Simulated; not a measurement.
Functionals compared on the (211) surface of diamond in its 1x1 cell, relaxed from an ideal cut (the real face may reconstruct), outermost plane spacing 0.73 Å in the ideal cut, in the program (plane waves, PAW). The structure was relaxed with PBE; the other rows are single points on it, each with its references at the same level. Cutoff 420 eV (500 eV for r2SCAN).

Model: 32-atom slab, 10.9 Å thick at the start, 10x4x1 mesh, Fermi-Dirac 0.025 eV, dipole correction, all atoms relaxed; held to the start's symmetry, so lower structures may exist; no spin (no spin-polarised run to compare, though such a face may carry moments), no spin-orbit, no U. The slab shows no gap on its mesh. These notes are the PBE run's.

```
functional  surface energy (J/m²)  work function of the top face (eV)  ionisation potential (eV)           rough cost of the single point
----------  ---------------------  ----------------------------------  -------------------------  ---------------------------------------
PBE                          5.98                                5.38                       6.74                                        –
LDA                          6.62                                5.68                       7.02             very roughly 60 core-seconds
PBEsol                       6.37                                5.45                       6.76           around 60 core-seconds (rough)
RPBE                         5.71                                5.26                       6.62   about 70 core-seconds (a rough figure)
r2SCAN                          …                                   …                          …  about 100 core-seconds (a rough figure)
```

Task: Fill in the missing entries.

Result: 
- r2SCAN, surface energy (J/m²): 6.43
- r2SCAN, work function of the top face (eV): 5.49
- r2SCAN, ionisation potential (eV): 6.91

The program is a first-principles code.
